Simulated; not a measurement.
```xyz
24
Lattice="3.6882 0.0000 0.0000 -1.8441 3.1941 0.0000 0.0000 0.0000 31.5619" Properties=species:S:1:pos:R:3 pbc="T T T"
Ga     0.0000     2.1294    -0.1860
N      0.0000     2.1294     1.7717
Ga     1.8441     1.0647     2.2306
N      1.8441     1.0647     4.1961
Ga     0.0000     2.1294     4.6634
N      0.0000     2.1294     6.6288
Ga     1.8441     1.0647     7.0957
N      1.8441     1.0647     9.0611
Ga     0.0000     2.1294     9.5270
N      0.0000     2.1294    11.4911
Ga     1.8441     1.0647    11.9598
N      1.8441     1.0647    13.9219
In     0.0000     2.1294    14.5252
N      0.0000     2.1294    16.7313
In     1.8441     1.0647    17.3593
N      1.8441     1.0647    19.5621
In     0.0000     2.1294    20.1886
N      0.0000     2.1294    22.3911
In     1.8441     1.0647    23.0182
N      1.8441     1.0647    25.2204
In     0.0000     2.1294    25.8478
N      0.0000     2.1294    28.0497
In     1.8441     1.0647    28.6797
N      1.8441     1.0647    30.8945
```

Computed with PBE (plane waves to 420 eV, PAW). No spin–orbit coupling; PBE gaps are too small against experiment. Its k-point mesh 12×12×1, Fermi–Dirac width 0.01 eV.

Problem. This cell holds two materials in layers. Name them, and give its gap.

Solution. A (0001) superlattice of 6 layers of GaN and 6 of InN (both in the wurtzite type), in-plane lattice that of InN strained by +3 %; the cell holds Ga6N12In6.
- strain of bulk GaN held on this lattice, in plane and along the normal: +14.61 %, then -7.30 %
- strain of bulk InN held on this lattice, in plane and along the normal: +3.00 %, then -2.24 %
- PBE gap of the superlattice over the mesh and listed points off it: under 0.05 eV, a closing that PBE's small gaps can cause
